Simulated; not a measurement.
The reference is SnO2 in the rutile structure (space group P4_2/mnm, No. 136; a = 4.769 Å, c = 3.212 Å).

Computed with an electronic-structure code, PBEsol, PAW, cutoff 420 eV, scalar-relativistic without spin-orbit coupling.

Before the change:

| Property | Result |
|---|---|
| Valence-band top at Γ | 0.00, -0.77, -0.77 eV |
| Hole mass | 1.7 mₑ along c, 1.3 mₑ across (at Γ) |
| Electron mass | 0.17 mₑ along c, 0.19 mₑ across (at Γ) |
| c/a ratio | 0.673 |

Now apply this change: cell and atoms relaxed at a pressure of 22.5 GPa.

Q: What does the calculation give for the valence-band top at Γ after the change?

A: The valence-band top at Γ (three highest levels, from the VBM) changes from 0.00, -0.77, -0.77 eV to 0.00, -0.83, -0.83 eV.

Q: Estimate the effect on the hole mass.

A: The hole mass goes from 1.7 mₑ along c, 1.3 mₑ across (at Γ) to 1.1 mₑ along c, 0.90 mₑ across (at Γ).

Q: What does the calculation give for the electron mass after the change?

A: The electron mass changes from 0.17 mₑ along c, 0.19 mₑ across (at Γ) to 0.21 mₑ along c, 0.24 mₑ across (at Γ).

Q: What happens to the c/a ratio?

A: The c/a ratio increases by 0.015 (0.673 → 0.688).

Q: Estimate the effect on the mean gap deformation potential ΔEg/Δln V.

A: The mean gap deformation potential ΔEg/Δln V comes out as -11.1 eV.

Load acts through the strain it causes; cell and atoms are relaxed under it. Effective masses come from finite differences of ±0.01 Å⁻¹. The rutile symmetry was kept under load, although real SnO2 distorts to the orthorhombic CaCl2-type structure below this pressure. Stability against distortions was not tested. Competing high-pressure phases were not computed.
